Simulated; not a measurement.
Base system: CdSe in the zinc blende structure (space group F-43m, No. 216; a = 6.196 Å). Axes: x, y, z lie along the cube axes.

Calculations: PBE/PAW, no spin-orbit coupling.

Before the change:

```
Property                Result
-------------  ---------------
Pressure             -0.1 kbar
Band gap               0.49 eV
Electron mass  0.052 mₑ (at Γ)
```

One thing is altered: the cell is stretched by 0.50 % along z with no lateral relaxation, atoms relaxed at fixed cell.

### Question
Predict the new pressure.

### Answer
The pressure (mean of the normal stresses, compression positive) shrinks by 2.2 kbar to -2.3 kbar.

### Question
Estimate the effect on the band gap.

### Answer
The band gap decreases by 0.015 eV to 0.48 eV.

### Question
What happens to the electron mass?

### Answer
The electron mass becomes 0.051 mₑ (at Γ) (base: 0.052 mₑ (at Γ)).

The cells carry an imposed strain or load. Effective masses come from finite differences of ±0.01 Å⁻¹. Stability against distortions was not tested.
